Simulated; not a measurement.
A self-consistent single point of RbBrF4 (P1, 12 atoms in the cell) with the unnamed code.

Level of theory: r2SCAN, default PAW files made with PBE (plane waves; the unnamed code).

The change in words: lattice scaled by 0.97; basis.ecutwfc: 36.7 Ry → 22 Ry. Reference geometry:
```xyz
12
Lattice="-3.1755 3.1755 5.7445 3.1755 -3.1755 5.7445 3.1755 3.1755 -5.7445" Properties=species:S:1:pos:R:3 pbc="T T T"
Br    -0.0093     3.2040     0.0317
Br     3.2029     0.0167     0.0013
F      0.9657     4.1199     1.3348
F      2.2250     0.8959     1.3375
F      2.2086    -1.0094     7.0379
F      0.9528     2.2931     7.0833
F      0.9328     2.1572     4.3993
F      2.2136    -0.8606     4.3390
F      2.2025     0.9144    -1.3306
F      0.9428     4.1309    -1.3170
Rb    -0.0231    -0.0103    -0.0023
Rb     0.0633     0.0258     5.8074
```

Reference input (self-consistent single point, DFT, r2SCAN, plane waves, default PAW files made with PBE): basis.ecutwfc = 36.7 Ry; kpoints.mp_grid.grid = 4 4 4; hamiltonian.xc = r2scan; hamiltonian.pseudopotentials = {kind: paw} (the program's default PAW files); scf.occupations.method = cold; scf.occupations.width = 0.0037 Ry. This run's input differs from it in these lines:

Unnamed-code input:
```diff
@@ -3,5 +3,5 @@
   lattice:
-    - [-3.175500, 3.175500, 5.744500]
-    - [3.175500, -3.175500, 5.744500]
-    - [3.175500, 3.175500, -5.744500]
+    - [-3.080235, 3.080235, 5.572165]
+    - [3.080235, -3.080235, 5.572165]
+    - [3.080235, 3.080235, -5.572165]
   atoms:
@@ -20,3 +20,3 @@
 basis:
-  ecutwfc: 36.7 Ry
+  ecutwfc: 22.0 Ry
 kpoints:
```

Output, abridged:

```
SCF iter   1: F=—  HF=-18609.104236 eV  |F-HF|=—  |Δ(HF+E_count)|=         —  Δρ=2.26e-2  dr2=2.03e-1  dr2_τ=5.85e-1  ethr=1.77e-3  ⟨swp⟩=9.6  Hψ=10616  notcnv=0  defer=45
all-band conjugate gradients solve this SCF's bands
preconditioner: auto → Resta (q_TF=auto, 2.357 Å⁻¹)
SCF iter   2: F=—  HF=-18609.358422 eV  |F-HF|=—  |Δ(HF+E_count)|=   2.54e-1  S|Δr|=    0.00e0  Δρ=1.00e-2  dr2=6.38e-2  dr2_τ=2.95e-2  ethr=2.31e-4  ⟨swp⟩=2.0  Hψ=3462  notcnv=0  defer=288
   [... lines left out ...]
SCF iter   7: F=—  HF=-18609.366172 eV  |F-HF|=—  |Δ(HF+E_count)|=   4.26e-6  S|Δr|=    0.00e0  Δρ=1.91e-5  dr2=7.69e-7  dr2_τ=9.90e-8  ethr=9.02e-9  ⟨swp⟩=2.6  Hψ=3296  notcnv=0  defer=288
SCF iter   8: F=—  HF=-18609.366172 eV  |F-HF|=—  |Δ(HF+E_count)|=   8.40e-7  S|Δr|=    0.00e0  Δρ=9.86e-6  dr2=1.68e-7  dr2_τ=1.43e-8  ethr=1.14e-10  ⟨swp⟩=12.2  Hψ=11053  notcnv=0
SCF iter   9: F=-18609.366172 eV  HF=-18609.366172 eV  |F-HF|=2.00e-8  |Δ(HF+E_count)|=   2.39e-8  S|Δr|=    0.00e0  Δρ=3.06e-6  dr2=2.20e-8  dr2_τ=1.82e-9  ethr=1.14e-10  ⟨swp⟩=4.4  Hψ=6781  notcnv=0
SCF 1 converged in 9 iterations: F = -18609.366172 eV  dr2 = 2.20e-8
Stability not checked (fill_not_monotonic)
Free energy (F): -18609.366172 eV
Internal energy: -18609.366172 eV  (E = F + TS)
E sigma→0 (E₀):  -18609.366172 eV
Fermi energy:    3.766362 eV
--- Forces (eV/Å), atoms counted from 1 ---
  atom   1  Br     0.14671026    -0.79651704    -1.34441637
  atom   2  Br    -0.84170723    -0.47455133    -0.84537159
  atom   3  F      0.70739611     0.76480524     1.43311275
  atom   4  F     -0.57913122     1.00959124     1.16132930
  atom   5  F     -0.63044354    -0.53671121     1.37824241
   [... lines left out ...]
  atom  12  Rb    -0.65204672    -0.21792582    -0.08934266
--- Stress (GPa, compression-positive) ---
       14.574812      -0.475259       0.037390
       -0.475262      14.006486      -0.538529
        0.037396      -0.538530       8.071176
  P = ⅓ Tr σ = 12.2175 GPa (122.175 kbar)
  The stress holds the Pulay correction. Without it, at fixed plane waves, as pw.x and ABINIT print it: P = -12.1531 GPa
```

The run converged in 9 iterations. Against the reference run the free energy goes up by 495 meV/atom, the pressure goes from 5.03 to 12.22 GPa, the largest force goes from 1.356 to 2.133 eV/Å and the gap on the mesh goes from 4.291 to 4.748 eV.

The starting cell comes from a database of published, mostly measured structures (it also holds non-ambient and calculated ones), without a prior relaxation at this level. Its atoms were displaced at random from the sites of space group no. 140. For this run, on top of that: lattice scaled by 0.97. Forces in this geometry exceed 1 eV/Å. The unnamed code's pressure includes its estimate of the finite-basis (Pulay) stress. Without the estimate this run gives -12.15 GPa. The cutoff lies below the one recommended for these files.

Cost on one core of a shared machine: roughly 50 s.
